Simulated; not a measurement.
Take AlP in the zinc blende structure (space group F-43m, No. 216; a = 5.508 Å) as the base. Axes: x, y, z lie along the cube axes.

The change: the cell is compressed by 0.29 % along x with no lateral relaxation; the atoms relax in the strained cell.

Levels (PAW): PBE (420 eV, no SOC); r2SCAN (500 eV, no spin-orbit coupling); HSE06 (420 eV, no spin-orbit coupling); PBE+SOC (420 eV, noncollinear with spin-orbit coupling).

One geometry, relaxed with PBE, under each level:

The valence-band top lists the three highest levels at Γ (Kramers pairs under SOC), from the VBM.

```csv
level,band gap,lowest conduction level above the VBM at special points,valence-band top at Γ,electron mass,pressure
PBE,1.61 eV,M 1.61 eV; X 1.62 eV; S₀ 2.43 eV; S 2.43 eV,"0.00, -0.01, -0.01 eV","0.81 mₑ along k, 0.25 mₑ across (at M)",0.24 GPa
r2SCAN,[?],[?],–,[?],[?]
HSE06,2.29 eV,M 2.29 eV; X 2.30 eV; S₀ 3.18 eV; Γ 4.03 eV,–,–,–
PBE+SOC,1.59 eV,M 1.59 eV; X 1.61 eV; S₀ 2.41 eV; S 2.41 eV,"0.00, -0.01, -0.07 eV","0.81 mₑ along k, 0.25 mₑ across (at M)",0.24 GPa
```

Give the withheld r2SCAN results.


- r2SCAN, band gap: 1.93 eV
- r2SCAN, lowest conduction level above the VBM at special points: M 1.93 eV; X 1.95 eV; S₀ 2.78 eV; S 2.78 eV
- r2SCAN, electron mass: 0.77 mₑ along k, 0.25 mₑ across (at M)
- r2SCAN, pressure: -1.15 GPa

Single points use the geometry relaxed with PBE. Their cutoffs differ, which shifts pressures a little. HSE06 gaps are upper bounds (no full band path). Differences between runs with and without spin-orbit coupling are approximate. Masses are band curvatures over ±0.01 Å⁻¹ around the edge. Along k means along the line from Γ to the band edge. No phonon test of stability was made. k-point labels follow each cell's own Brillouin zone.
